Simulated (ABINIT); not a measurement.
# ABINIT run on InN (F-43m, 2 atoms in the cell): self-consistent single point

Method: LDA (PW92), norm-conserving pseudopotentials (PseudoDojo nc-sr-04 LDA standard) (plane waves; ABINIT).

This input was run:

```
# InN, PseudoDojo nc-sr-04 LDA standard
pp_dirpath "./"
pseudos "In.upf, N.upf"
acell 3*1.0
rprim
        -0.0000000000    4.6818909601    4.6818909601
         4.6818909601   -0.0000000000    4.6818909601
         4.6818909601    4.6818909601   -0.0000000000
natom 2
ntypat 2
znucl 49 7
typat 1 2
xred
         0.0000000000    0.0000000000    0.0000000000
         0.2500000000    0.2500000000    0.2500000000
ecut 42
occopt 3
tsmear 0.00073499
nband 14
kptopt 1
ngkpt 6 6 6
nshiftk 1
shiftk 0 0 0
nstep 50
tolvrs 1.0e-10
prtwf 0
prtden 0
prtvol 1
```

The program printed (abridged):

```
 Symmetries : space group F-4 3 m (#216); Bravais cF (face-center cubic)

 -outvars: echo values of preprocessed input variables --------
            acell      1.0000000000E+00  1.0000000000E+00  1.0000000000E+00 Bohr
             ecut      4.20000000E+01 Hartree
              ixc       -1012
         kptrlatt        6    0    0      0    6    0      0    0    6
          kptrlen      3.97271622E+01
            natom           2
            nband          14
            ngfft          40      40      40
             nkpt          16
            nstep          50
             nsym          24
           ntypat           2
           occopt           3
            rprim     -0.0000000000E+00  4.6818909601E+00  4.6818909601E+00
                       4.6818909601E+00 -0.0000000000E+00  4.6818909601E+00
                       4.6818909601E+00  4.6818909601E+00 -0.0000000000E+00
          spgroup         216
           tolvrs      1.00000000E-10
           tsmear      7.34990000E-04 Hartree
            typat      1  2
             xred      0.0000000000E+00  0.0000000000E+00  0.0000000000E+00
                       2.5000000000E-01  2.5000000000E-01  2.5000000000E-01
            znucl       49.00000    7.00000

== DATASET  1 ==================================================================

 Real(R)+Recip(G) space primitive vectors, cartesian coordinates (Bohr,Bohr^-1):
 R(1)=  0.0000000  4.6818910  4.6818910  G(1)= -0.1067945  0.1067945  0.1067945
 R(2)=  4.6818910  0.0000000  4.6818910  G(2)=  0.1067945 -0.1067945  0.1067945
 R(3)=  4.6818910  4.6818910  0.0000000  G(3)=  0.1067945  0.1067945 -0.1067945
 Unit cell volume ucvol=  2.0525506E+02 bohr^3
 Angles (23,13,12)=  6.00000000E+01  6.00000000E+01  6.00000000E+01 degrees

 getcut: wavevector=  0.0000  0.0000  0.0000  ngfft=  40  40  40
         ecut(hartree)=     42.000   => boxcut(ratio)=   2.07078

12 -1012 2 -1 1894                            pspcod,pspxc,lmax,lloc,mmax
     nproj     2     2     2

12 -1012 1 -1 1058                            pspcod,pspxc,lmax,lloc,mmax
     nproj     2     2     0

   5.49906081E+02                                ecore*ucvol(ha*bohr**3)

_setup2: Arith. and geom. avg. npw (full set) are    2668.079    2668.066

--- !BeginCycle
solver: {iscf: 7, nstep: 50, nline: 4, wfoptalg: 0, }
tolerances: {tolvrs: 1.00E-10, }
...

     iter   Etot(hartree)      deltaE(h)  residm     vres2
 ETOT  1  -76.286790441121    -7.629E+01 3.905E-01 9.790E+02
 ETOT  2  -76.392577470577    -1.058E-01 1.173E-02 1.152E+03
 ETOT  3  -76.612259584998    -2.197E-01 5.614E-03 6.589E+00
 ETOT  4  -76.613185894623    -9.263E-04 1.686E-03 8.267E-01
 ETOT  5  -76.613299341024    -1.134E-04 7.693E-04 1.099E-01
 ETOT  6  -76.613315929644    -1.659E-05 4.869E-04 1.041E-03
 ETOT  7  -76.613316057488    -1.278E-07 1.984E-04 1.296E-05
 ETOT  8  -76.613316060044    -2.556E-09 1.287E-04 1.211E-06
 ETOT  9  -76.613316060344    -2.997E-10 5.061E-05 1.737E-08
 ETOT 10  -76.613316060349    -5.684E-12 3.347E-05 3.097E-09
 ETOT 11  -76.613316060351    -1.521E-12 1.305E-05 8.610E-13

 At SCF step   11       vres2   =  8.61E-13 < tolvrs=  1.00E-10 =>converged.

 Cartesian components of stress tensor (hartree/bohr^3)
  sigma(1 1)=  4.94687005E-05  sigma(3 2)=  0.00000000E+00
  sigma(2 2)=  4.94687005E-05  sigma(3 1)=  0.00000000E+00
  sigma(3 3)=  4.94687005E-05  sigma(2 1)=  0.00000000E+00

 ----iterations are completed or convergence reached----

 reduced coordinates (array xred) for    2 atoms
       0.000000000000      0.000000000000      0.000000000000
       0.250000000000      0.250000000000      0.250000000000
 cartesian forces (eV/Angstrom) at end:
    1     -0.00000000000000    -0.00000000000000    -0.00000000000000
    2     -0.00000000000000    -0.00000000000000    -0.00000000000000
 frms,max,avg= 0.0000000E+00 0.0000000E+00   0.000E+00  0.000E+00  0.000E+00 e/A
 length scales=  1.000000000000  1.000000000000  1.000000000000 bohr
              =  0.529177208590  0.529177208590  0.529177208590 angstroms
 Fermi (or HOMO) energy (hartree) =   0.20802   Average Vxc (hartree)=  -0.42434
 Eigenvalues (hartree) for nkpt=  16  k points:
 kpt#   1, nband= 14, wtk=  0.00463, kpt=  0.0000  0.0000  0.0000 (reduced coord)
  -0.32883   -0.28597   -0.28597   -0.28597   -0.27097   -0.27097    0.19558    0.20752
   0.20752    0.20752    0.55202    0.55202    0.55202    0.76917
      occupation numbers for kpt#   1
   2.00000    2.00000    2.00000    2.00000    2.00000    2.00000    2.00000    1.33337
   1.33337    1.33337    0.00000    0.00000    0.00000    0.00000
 prteigrs : prtvol=0 or 1, do not print more k-points.

--- !EnergyTerms
comment             : Components of total free energy in Hartree
kinetic             :  4.89190750313398E+01
hartree             :  1.57589655393464E+01
xc                  : -2.27827428643833E+01
Ewald energy        : -5.30616222670690E+01
psp_core            :  2.67913527108997E+00
local_psp           : -5.22128324797336E+01
non_local_psp       : -1.59132812912271E+01
internal            : -7.66133030606368E+01
'-kT*entropy'       : -1.29997141394113E-05
total_energy        : -7.66133160603509E+01
total_energy_eV     : -2.08475435210571E+03
band_energy         : -2.65515481229454E+00
...

-Cartesian components of stress tensor (GPa)         [Pressure= -1.4554E+00 GPa]
- sigma(1 1)=  1.45541917E+00  sigma(3 2)=  0.00000000E+00
- sigma(2 2)=  1.45541917E+00  sigma(3 1)=  0.00000000E+00
- sigma(3 3)=  1.45541917E+00  sigma(2 1)=  0.00000000E+00

 Calculation completed.
```

The run converged in 11 iterations.

The starting cell has typed, rounded lattice constants, without a prior relaxation at this level. Its lattice was rescaled by up to half a per cent. The run gives no clean gap (levels at the Fermi energy touch, overlap or are partly filled at this smearing), which alone does not show that the compound is a metal.

Cost on one core of a shared machine: roughly 30 s.
